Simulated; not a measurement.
# How far PBE and r2SCAN part for SnTe, x(Cd) = 0.25, 8 atoms, R-3m

Take SnTe in the rock salt structure (space group Fm-3m, No. 225; a = 6.409 Å) as the base.

(Cell as relaxed with PBE.)

Levels (PAW): PBE (420 eV, no SOC); r2SCAN (500 eV, without spin-orbit coupling).

Each level relaxes its own structure.

```csv
base,PBE,r2SCAN
volume per atom,32.91 Å³,32.30 Å³
lattice parameter a,12.112 bohr,12.037 bohr
band gap,0.05 eV,0.13 eV
```

Now apply this change: a fraction x = 0.25 of the Sn sites is given to Cd, ordered in a cell of 8 atoms (starting symmetry R-3m) and fully relaxed.

```
quantity              PBE      r2SCAN
---------------  --------  ----------
band gap             zero  (withheld)
volume per atom  31.84 Å³  (withheld)
```

**Question.** Given the PBE results, estimate those of r2SCAN.

**Answer.** 
- band gap, r2SCAN: zero
- volume per atom, r2SCAN: 31.25 Å³

PBE's volume per atom lies 0.59 Å³ above r2SCAN's (1.9 %); the two agree on the band gap. Neither level is exact; r2SCAN is the comparison here, not a measurement.

These are small ordered cells, not random alloys; other orderings at the same x differ. Spin-orbit coupling, missing from the scalar runs, can matter with Te. Stability against distortions was not tested. All final runs are without spin polarisation. This is not the structure that CdTe has at room temperature and ambient pressure. The zero or small gap of CdSn3Te4 and SnTe can change with the level of theory.
